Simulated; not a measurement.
Take Y in the hcp (Mg type) structure (space group P6_3/mmc, No. 194; a = 3.652 Å, c = 5.703 Å; relaxed with 0.1 eV smearing) as the base. Axes: x lies along a and z along c of the hexagonal cell.

Calculations: PBE (PAW; 420 eV plane waves; spin-orbit coupling left out).

Before the change:

```
Property    Value
--------  -------
Pressure  0.0 GPa
```

The change: uniaxial strain ε_xx = −2.00 %, all other strain components held at zero, atoms relaxed at fixed cell.

Question: Predict the new pressure.

Answer: The pressure (mean of the normal stresses, compression positive) goes from zero to 0.8 GPa.

Stability against distortions was not tested. The final runs are not spin-polarised.
